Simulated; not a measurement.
Si (R-3m), r2SCAN with spin-orbit coupling, rigid bands: Condition of this run: uniaxial stress along [111] of -2 GPa (compression positive) (the target of the relaxation). band gap 0.73 eV, N_c = 3.22e19 cm⁻³ and N_v = 1.19e19 cm⁻³ at 300 K, conductivity masses of 0.287 mₑ (electrons) and 0.329 mₑ (holes). Take k_BT = 0.02585 eV.

Q: A film of it is 5 nm thick. Estimate the confinement energies in an infinite well.

A: ħ²π²/(2m t²) = 0.376 eV·nm²/(m/mₑ × t²) gives 52.4 meV for electrons and 45.7 meV for holes, so the gap would widen to about 0.83 eV. Finite barriers and nonparabolic bands lower this, and with several valleys or bands the heaviest mass along the normal sets the lowest level, not this average.

Q: What thermal injection velocity √(2k_BT/πm) limits a ballistic channel?

A: 1.00e7 cm/s for electrons and 9.38e6 cm/s for holes, a ratio of √(m_h/m_e) = 1.07, for dilute carriers.

Q: What built-in voltage has an abrupt junction with N_A = 1e17 and N_D = 1e17 cm⁻³, all dopants ionised?

A: V_bi = E_g/e − (k_BT/e) ln(N_c N_v/(N_A N_D)) = 0.73 − 0.02585 × 10.55 = 0.46 V. It follows the computed gap one for one.

Rigid, parabolic bands with the computed gap; masses take one relaxation time for all states.
